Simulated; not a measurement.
The starting structures come from a database of crystals and need not be the phases stable at ambient conditions.

```xyz
14
Lattice="5.8675 0.0000 0.0000 -1.9558 5.5319 0.0000 1.9558 2.7660 4.7908" Properties=species:S:1:pos:R:3 pbc="T T T"
Zr     0.4890     6.9149     3.5931
Zr     1.4669     4.1489     1.1977
Zr     1.4669     1.0372     0.5988
Zr     4.4006     3.1117     1.7965
Zr     6.3564     3.8032     4.1919
Zr     3.4227     5.8776     2.9942
N      2.6789     3.7885     3.0197
N      2.7205     2.7660     0.0000
N      2.6789     7.9374     4.1664
N     -0.2549     4.8698     2.3954
N     -0.2133     2.7660     0.0000
N      3.6568     5.1714     0.6243
N      0.7230     2.1039     2.3954
N      1.7009     6.5544     1.7711
```

Space group of this cell: I-43d. The cell is taken as given; by PBEsol its mean pressure is -5.6 GPa.

The current runs along the normal of the first two printed vectors, the (110) plane. All runs by the program, plane waves and PAW, without spin-orbit coupling; the base is PBEsol.

| run | mean pressure (GPa) | gap (eV) | mid-gap κ (1/Å) |
|---|---|---|---|
| base | -5.6 | 0.62 | 0.150 |
| all lengths scaled by 0.98 | 11.9 | 0.56 | 0.143 |
| all lengths scaled by 1.02 | -18.8 | ? | ? |
| lda in place of pbesol | -10.8 | 0.61 | 0.151 |
| lengths across the current scaled by 0.98, ions clamped | 5.7 | 0.52 | 0.146 |
| lengths across the current scaled by 1.02, ions clamped | -14.7 | ? | 0.143 |
| lengths along the current scaled by 0.97, ions clamped | 2.9 | ? | ? |
| lengths along the current scaled by 1.03, ions clamped | -12.4 | 0.56 | 0.154 |

Task: Some entries are withheld; supply them.

Result: 
- all lengths scaled by 1.02, gap (eV): 0.65
- all lengths scaled by 1.02, mid-gap κ (1/Å): 0.152
- lengths across the current scaled by 1.02, ions clamped, gap (eV): 0.57
- lengths along the current scaled by 0.97, ions clamped, gap (eV): 0.48
- lengths along the current scaled by 0.97, ions clamped, mid-gap κ (1/Å): 0.129
